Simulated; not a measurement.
Consider FeCo in the CsCl type structure (space group Pm-3m, No. 221; a = 2.8450 Å; ferromagnetic). Axes: x, y, z lie along the cube axes.

Computed with DFT with PBE, PAW potentials and a 420 eV plane-wave cutoff, scalar-relativistic without spin-orbit coupling, earlier PAW set.

For the base:

Magnetic state: ferromagnetic
Largest site moment: 2.81 μB

One thing is altered: a free-standing slab of 5 layers (10 atoms, 2 a layer) is cut normal to [110], with 15 Å of vacuum and the in-plane cell held at bulk.

Problem. Estimate the effect on the magnetic state, largest site moment and excess energy per area of both faces.

Solution. The magnetic state is still ferromagnetic; the largest site moment increases by 0.086 μB, from 2.81 μB to 2.89 μB; the excess energy per area of both faces (slab less bulk energy over the cell's area: twice a surface energy) is 4.6 J/m² (uncertain by up to 0.1 J/m²).

Other magnetic orders, which the real material may have, were not ruled out. The excess energy carries the mismatch between the slab's and the bulk's meshes. Whether these cells are dynamically stable was not tested.
